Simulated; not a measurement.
```
CELL_PARAMETERS angstrom
      3.21814     0.00000     0.00000
     -1.60907     2.78699     0.00000
      0.00000     0.00000    17.65915
ATOMIC_POSITIONS crystal
  Ga 0.33333 0.66667 0.99871
  N  0.33333 0.66667 0.10902
  Ga 0.66667 0.33333 0.14754
  N  0.66667 0.33333 0.25627
  In 0.33333 0.66667 0.31068
  N  0.33333 0.66667 0.43129
  In 0.66667 0.33333 0.48620
  N  0.66667 0.33333 0.60688
  In 0.33333 0.66667 0.66178
  N  0.33333 0.66667 0.78250
  In 0.66667 0.33333 0.83747
  N  0.66667 0.33333 0.96033
```

Level of theory: PBE (plane waves to 420 eV, PAW). No spin–orbit coupling; PBE gaps are too small against experiment. Its k-point mesh 12×12×2, Fermi–Dirac width 0.01 eV.

This cell holds two materials in layers. Name them, and give its gap.

A (0001) superlattice of 2 layers of GaN and 4 of InN (both in the wurtzite type), in-plane lattice that of GaN; the cell holds Ga2N6In4.
The strain of bulk InN held on this lattice, in plane and along the normal comes out as -10.13 %, then +7.15 % and the PBE gap of the superlattice over the mesh and listed points off it is under 0.05 eV.
